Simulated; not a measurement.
**(SrHfO3)4/(NaNbO3)4 cubic perovskite (001) superlattice on SrHfO3 (SrHfO3 and NaNbO3 held in this type, which need not be the stable form; untilted, as the cell's symmetry holds it, where a distortion can lie lower; ending in P4mm with a mean c/a of 0.98, so no longer cubic)**

A (001) superlattice of 4 unit cells of SrHfO3 and 4 of NaNbO3 (both in the cubic perovskite type), in-plane lattice that of SrHfO3; the cell holds Sr4O24Hf4Na4Nb4 (SrHfO3 and NaNbO3 held in this type, which need not be the stable form; untilted, as the cell's symmetry holds it, where a distortion can lie lower; ending in P4mm with a mean c/a of 0.98, so no longer cubic). Offsets are the edge of NaNbO3 less that of SrHfO3. The cell's two interfaces differ (HfO2 against NaO, and NbO2 against SrO), and one offset stands for both. The layers are polar, with metal and O of one plane shifted apart along the normal, while the band edges are those of non-polar bulk cells, so a valence offset near zero has no sure sign.

Values marked by level come from PBE (plane waves to 420 eV, PAW); HSE06 (plane waves to 420 eV, PAW). Geometries and values that name no level are of the first. Spin–orbit coupling is left out; the runs are not spin-polarised. Its k-point mesh 9×9×1, Fermi–Dirac width 0.05 eV. HSE06 ran on meshes of its own (5×5×5); its edges and gaps are taken over the mesh and over extra points off it, mostly where PBE has its edges.

- period = 32.43 Å
- in-plane lattice vector = 4.150 Å
- strain of bulk NaNbO3 held on this lattice, in plane and along the normal = +4.38 %, then -1.34 %
- slope of the mean potential energy in SrHfO3 = +1.5 MV/cm × e
- slope of the mean potential energy in NaNbO3 = +0.7 MV/cm × e
- valence offset, NaNbO3 less SrHfO3 (PBE) = -0.09 eV
- valence offset, NaNbO3 less SrHfO3 (HSE06 edges on the PBE line-up) = -0.05 eV
- conduction offset, NaNbO3 less SrHfO3 (HSE06 edges on the PBE line-up) = -2.76 eV

```
CELL_PARAMETERS angstrom
      4.15038     0.00000     0.00000
      0.00000     4.15038     0.00000
      0.00000     0.00000    32.42850
ATOMIC_POSITIONS crystal
  Sr 0.00000 0.00000 0.00224
  O  0.50000 0.50000 0.99738
  Hf 0.50000 0.50000 0.06448
  O  0.50000 0.00000 0.05887
  O  0.00000 0.50000 0.05887
  Sr 0.00000 0.00000 0.13383
  O  0.50000 0.50000 0.12642
  Hf 0.50000 0.50000 0.19313
  O  0.50000 0.00000 0.18810
  O  0.00000 0.50000 0.18810
  Sr 0.00000 0.00000 0.26329
  O  0.50000 0.50000 0.25539
  Hf 0.50000 0.50000 0.32195
  O  0.50000 0.00000 0.31705
  O  0.00000 0.50000 0.31705
  Sr 0.00000 0.00000 0.39298
  O  0.50000 0.50000 0.38441
  Hf 0.50000 0.50000 0.44977
  O  0.50000 0.00000 0.44497
  O  0.00000 0.50000 0.44497
  Na 0.00000 0.00000 0.51871
  O  0.50000 0.50000 0.51456
  Nb 0.50000 0.50000 0.57289
  O  0.50000 0.00000 0.57483
  O  0.00000 0.50000 0.57483
  Na 0.00000 0.00000 0.63387
  O  0.50000 0.50000 0.63562
  Nb 0.50000 0.50000 0.69449
  O  0.50000 0.00000 0.69620
  O  0.00000 0.50000 0.69620
  Na 0.00000 0.00000 0.75219
  O  0.50000 0.50000 0.75668
  Nb 0.50000 0.50000 0.81588
  O  0.50000 0.00000 0.81743
  O  0.00000 0.50000 0.81743
  Na 0.00000 0.00000 0.87002
  O  0.50000 0.50000 0.87770
  Nb 0.50000 0.50000 0.93772
  O  0.50000 0.00000 0.93971
  O  0.00000 0.50000 0.93971
```
